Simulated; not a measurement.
Take GaP in the zinc blende structure (space group F-43m, No. 216; a = 5.506 Å) as the base. Axes: x, y, z lie along the cube axes.

The change: biaxial strain −2.56 %, plane normal [001], relaxed out of plane (Cartesian); in-plane vectors clamped, the third vector and the atoms free.

Levels (PAW): PBE (420 eV, without spin-orbit coupling); r2SCAN (500 eV, without spin-orbit coupling).

The geometry is relaxed with PBE.

* **PBE width of the top valence band**: 3.52 eV
* **PBE pressure**: 2.50 GPa
* **PBE lowest conduction level above the VBM at special points**: X 1.46 eV; N 1.53 eV; Γ 1.72 eV; M 1.79 eV

With r2SCAN at the same geometry, the width of the top valence band goes up by 0.13 eV, from 3.52 eV to 3.65 eV; the pressure decreases by 2.46 GPa (2.50 GPa → 0.04 GPa); the lowest conduction level above the VBM at special points becomes X 1.70 eV; N 1.89 eV; Γ 2.25 eV; M 2.05 eV (PBE: X 1.46 eV; N 1.53 eV; Γ 1.72 eV; M 1.79 eV).

Single points use the geometry relaxed with PBE. Their cutoffs differ, which shifts pressures a little. Stability against distortions was not tested. Labels are those of the standard path for the cell's own space group.
